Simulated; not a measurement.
What isotropic strain −2.25 % does to LiNbO3

Base system: LiNbO₃ (space group R3c, No. 161; a = 5.190 Å, c = 14.015 Å (hexagonal axes)).

Perturbation: an isotropic linear strain of −2.25 %, atoms relaxed at fixed cell.

Calculations: DFT with PBE, PAW potentials and a 420 eV plane-wave cutoff, no spin-orbit coupling. Settings: 8×8×8 k-points, 0.05 eV Fermi–Dirac smearing.

The energy rises by 18 meV/atom and the pressure (mean of the normal stresses, compression positive) rises by 84.5 kbar, from 0.1 kbar to 84.6 kbar. The band gap rises by 0.055 eV to 3.59 eV (indirect, and an upper bound: in both cells the band edges were found at k-mesh points, which need not be the true extrema).

No phonon test of stability was made.
